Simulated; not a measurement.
Ru (hcp), cell Ru48, begun in the crystal structure, held near 10 GPa [in the run: it stayed crystalline; mean temperature 276 K (target 300 K); under uneven stress (diagonal components 0.8 GPa apart)]; MD at a mean temperature of 276 K and a mean pressure of 9.9 GPa, 7.4 ps sampled (in preparation the cell's angles were held), k-points: one point, (1/4, 1/4, 1/4), no spin polarisation or spin-orbit coupling.

Prepared at the same level. The single k-point off the zone centre breaks the cell's symmetry and adds a spurious shear stress. On the run's last frame a denser k-mesh moved the forces by 0.074 eV/Å rms, the static pressure by 0.46 GPa and the free energy by 12 meV/atom, which is about how far such values are converged. Warnings of the run: stress scf threshold loose, symmetry auto disabled.

What is the computed coordination of Ru (bonds up to Ru-Ru 3.22 Å); Ru-Ru-Ru angle; first peak of g(r) (PBE)?


The coordination of Ru (bonds up to Ru-Ru 3.22 Å) comes out as 12.00 (12-fold 100 %) and the Ru-Ru-Ru angle comes out as mean 97°, spread 34°, most frequent in the neighbouring bins centred at 58.5° and 61.5°. The first peak of g(r) comes out as 2.66 Å, height 12.0.
